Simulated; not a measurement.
**HfS2: alloy series**

The reference is HfS2 in the CdI2 type structure (space group P-3m1, No. 164; a = 3.547 Å, c = 5.577 Å; layered, stacked along the Cartesian z axis).

The other end (x = 1) is ZrS₂ in the CdI2 type structure (space group P-3m1, No. 164; layered, stacked along the Cartesian z axis): 20.48 Å³/atom, gap 0.29 eV.

Zr replaces a fraction x of Hf; each row is one arrangement (x, atoms in the cell, starting space group or random), fully relaxed.

Computed with PBEsol-D3(BJ) (PAW, scalar-relativistic without spin-orbit coupling).

```json
[
 {"Zr fraction x": "0", "volume per atom (Å³/atom)": "20.260"},
 {"Zr fraction x": "0.333 (P-31m, 9 atoms)", "volume per atom (Å³/atom)": "20.329"},
 {"Zr fraction x": "0.333 (R-3, 9 atoms)", "volume per atom (Å³/atom)": "20.327"},
 {"Zr fraction x": "0.5 (P-1, 12 atoms)", "volume per atom (Å³/atom)": "?"},
 {"Zr fraction x": "0.667 (P-31m, 9 atoms)", "volume per atom (Å³/atom)": "20.402"},
 {"Zr fraction x": "0.75 (P2/m, 12 atoms)", "volume per atom (Å³/atom)": "20.422"},
 {"Zr fraction x": "1", "volume per atom (Å³/atom)": "20.476"}
]
```

**Question.** Fit V(x) = (1 − x) V(0) + x V(1) − b x(1 − x) with the ends held (b = 0 is Vegard's rule) to the rows shown and predict the withheld row.

**Answer.** Least squares on the printed values gives b = 0.01 Å³/atom, against 20.368 Å³/atom from the straight line alone (largest residual 0.002 Å³/atom); this predicts 20.365 Å³/atom, and the run gives 20.367 Å³/atom, 0.002 higher. The straight line comes closer than the fit, and the fitted bowing is no larger than the scatter of the rows and the relaxations can resolve: within that scatter, the volumes follow Vegard's rule.

Each cell is one ordered arrangement of few atoms, which overstates ordering effects compared with a random alloy. With Hf present, leaving out spin-orbit coupling can change the band edges. No phonon test of stability was made. The zero or small gap of ZrS2 can change with the level of theory.
